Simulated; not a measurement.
Troubleshooting the program: a failed run on CrB2Mo (P1, 4 atoms in the cell). The aim is a self-consistent single point with DFT, PBEsol, plane waves, default PAW files made with PBE.

Cell that was meant: a = 3.0100 Å, b = 4.3915 Å, c = 4.3915 Å, α = 40.80°, β = 90.00°, γ = 90.00°.

Part of the input:

Input:
```yaml
    - [0.000000, 1.530770, 4.116070]
    - [0.000000, -1.530770, 4.116070]
  atoms:
    - { symbol: Cr, position_ang: [0.486745, 0.143151, 0.144137] }
    - { symbol: B, position_ang: [0.000187, 0.556064, 0.571319] }
    - { symbol: B, position_ang: [0.514636, 0.451646, 0.445371] }
    - { symbol: Mo, position_ang: [-0.001568, 0.849140, 0.839168] }
kpoints:
  mp_grid: { grid: [7, 7, 7] }
hamiltonian:
```

The program printed (abridged):

```
SCF iter   1: F=—  HF=-34945.075607 eV  |F-HF|=—  |Δ(HF+E_count)|=         —  Δρ=8.40e0  dr2=3.07e4  ethr=1.77e-3  ⟨swp⟩=45.7  Hψ=98805  notcnv=0  defer=301
all-band conjugate gradients solve this SCF's bands
preconditioner: auto → none
SCF iter   2: F=—  HF=-12518.572151 eV  |F-HF|=—  |Δ(HF+E_count)|=    2.24e4  Δρ=3.87e0  dr2=6.38e3  ethr=1.77e-3  ⟨swp⟩=17.6  Hψ=46111  notcnv=0  defer=61
   [... lines left out ...]
SCF iter  11: F=—  HF=-7072.355571 eV  |F-HF|=—  |Δ(HF+E_count)|=   1.74e-5  Δρ=2.32e-4  dr2=1.75e-5  ethr=5.03e-7  ⟨swp⟩=3.2  Hψ=7354  notcnv=0
SCF iter  12: F=—  HF=-7072.355571 eV  |F-HF|=—  |Δ(HF+E_count)|=   6.08e-7  Δρ=6.24e-5  dr2=9.21e-7  ethr=5.14e-8  ⟨swp⟩=3.3  Hψ=7055  notcnv=0
SCF iter  13: F=-7072.355571 eV  HF=-7072.355571 eV  |F-HF|=2.88e-8  |Δ(HF+E_count)|=   5.52e-8  Δρ=1.51e-5  dr2=3.84e-8  ethr=2.94e-10  ⟨swp⟩=13.7  Hψ=37866  notcnv=0
Error: refused after 13 iterations: one_centre_occupation = 2.34e0 (threshold 2.00e0); read on the B atom at site 1 (counted from 0), in its partial waves of l = 2. The loop had accepted its state. The figure is how many electrons the atom's PAW partial-wave expansion lays in one spin orbital inside its sphere. Of a state that the partial waves describe, at an atom whose sphere does not reach far into another's, it is at most what a level can hold: about one, and more with the corrected tetrahedra; the threshold leaves room over one. Most likely the run has filled a ghost state, a level that the dataset's projectors bind and the atom lacks (a dataset that is sound under one [...]
```

Problem. What caused this, and what should be changed?

Solution. The fault is this: fractional positions typed under position_ang. Numbers meant as fractions of the cell vectors were read as lengths, or the reverse, so the atoms sit in the wrong places. To fix it, make label and numbers agree, by changing either. The run ended without a result after 13 iterations.

The sound input it was made from differs as follows (other fixes are possible):
```diff
-    - { symbol: Cr, position_ang: [0.486745, 0.143151, 0.144137] }
-    - { symbol: B, position_ang: [0.000187, 0.556064, 0.571319] }
-    - { symbol: B, position_ang: [0.514636, 0.451646, 0.445371] }
-    - { symbol: Mo, position_ang: [-0.001568, 0.849140, 0.839168] }
+    - { symbol: Cr, position: [0.486744, 0.143151, 0.144139] }
+    - { symbol: B, position: [0.000187, 0.556064, 0.571317] }
+    - { symbol: B, position: [0.514637, 0.451646, 0.445374] }
+    - { symbol: Mo, position: [-0.001568, 0.849139, 0.839170] }
```

With that input, the run converged in 6 iterations: free energy E − TS (on the zero of these files) -8554.0289 eV; Fermi level (on the code's own zero) 18.82 eV; pressure -8.53 GPa; largest force (vector length) 1.534 eV/Å (DFT, PBEsol, plane waves, default PAW files made with PBE).

On the sound input: the starting cell comes from a database of computed structures (which also holds hypothetical and non-ambient phases and stackings), without a prior relaxation at this level. Its atoms were displaced at random from the sites of space group no. 38. Spin polarisation is off. With a pressure of about -9 GPa the cell is away from its equilibrium volume at this level. Forces in this geometry exceed 1 eV/Å. The program's pressure includes its estimate of the finite-basis (Pulay) stress.
